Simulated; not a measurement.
**Converging the k-point mesh: a (110) slab of RuAl (cut from a parent of space group no. 221; 10 atoms in the cell)**

```
CELL_PARAMETERS angstrom
      2.97505     0.00000     0.00000
      0.00000     4.20736     0.00000
      0.00000     0.00000    22.41472
ATOMIC_POSITIONS crystal
  Al 0.50000 0.25000 0.31229
  Ru 0.00000 0.75000 0.31229
  Al 0.50000 0.75000 0.40614
  Ru 0.00000 0.25000 0.40614
  Al 0.50000 0.25000 0.50000
  Ru 0.00000 0.75000 0.50000
  Al 0.50000 0.75000 0.59385
  Ru 0.00000 0.25000 0.59385
  Al 0.50000 0.25000 0.68771
  Ru 0.00000 0.75000 0.68771
```

Level of theory: PBE (plane waves, PAW).

Base settings: basis.ecutwfc = 30.9 Ry; kpoints.mp_grid.grid = 7 5 1; hamiltonian.xc = pbe; hamiltonian.pseudopotentials = {kind: paw} (the program's default PAW files); scf.occupations.method = fermi_dirac; scf.occupations.width = 0.0073 Ry.

Only quantities that move along the ladder and can be compared are tabulated.

The count of work is k-points × plane waves × bands × iterations; it is no time. Core times come from one kind of shared machine, to one figure; runs under 30 s give none.

The starting cell has typed, rounded lattice constants, without a prior relaxation at this level. The slab is cut from that crystal, and its faces are unrelaxed. Its lattice was rescaled by up to half a per cent. Spin polarisation is off.

Steps (kpoints.mp_grid.grid): 2 2 1; 3 2 1; 3 3 1; 4 3 1; 5 4 1; 6 4 1; 7 5 1; 8 6 1; 9 7 1; 11 8 1; 13 9 1; 15 11 1; 18 13 1; 21 15 1; 24 17 1; 28 20 1.

What is the coarsest kpoints.mp_grid.grid that holds the free energy within 1 meV/atom of the last step, with all finer ones?

13 9 1, at 0.21 of the last step's count of work; the step before is off by 1.1 meV/atom.

What is the coarsest kpoints.mp_grid.grid that holds the forces within 0.02 eV/Å of the last step, with all finer ones?

11 8 1, at 0.18 of the last step's count of work; the step before is off by 0.027 eV/Å.

| kpoints.mp_grid.grid | free energy less the last step's (meV/atom) | largest difference of a force vector from the last step's (eV/Å) | count of work / last | core time / last (rough) |
|---|---|---|---|---|
| 2 2 1 | 223.09 | 0.440 | 0.035 | – |
| 3 2 1 | 2.91 | 0.270 | 0.028 | – |
| 3 3 1 | 44.80 | 0.326 | 0.028 | – |
| 4 3 1 | -16.86 | 0.111 | 0.042 | – |
| 5 4 1 | 4.88 | 0.053 | 0.055 | – |
| 6 4 1 | -6.61 | 0.065 | 0.073 | – |
| 7 5 1 | 0.10 | 0.025 | 0.073 | – |
| 8 6 1 | 3.68 | 0.026 | 0.12 | – |
| 9 7 1 | -0.86 | 0.027 | 0.12 | – |
| 11 8 1 | 1.10 | 0.010 | 0.18 | – |
| 13 9 1 | 0.10 | 0.011 | 0.21 | – |
| 15 11 1 | -0.29 | 0.003 | 0.29 | 0.3 |
| 18 13 1 | -0.18 | 0.003 | 0.42 | 0.4 |
| 21 15 1 | -0.10 | 0.001 | 0.53 | 0.6 |
| 24 17 1 | -0.05 | 0.001 | 0.71 | 0.7 |
| 28 20 1 | 0.00 | 0.000 | 1.0 | 1 |

Keys are those of the program.
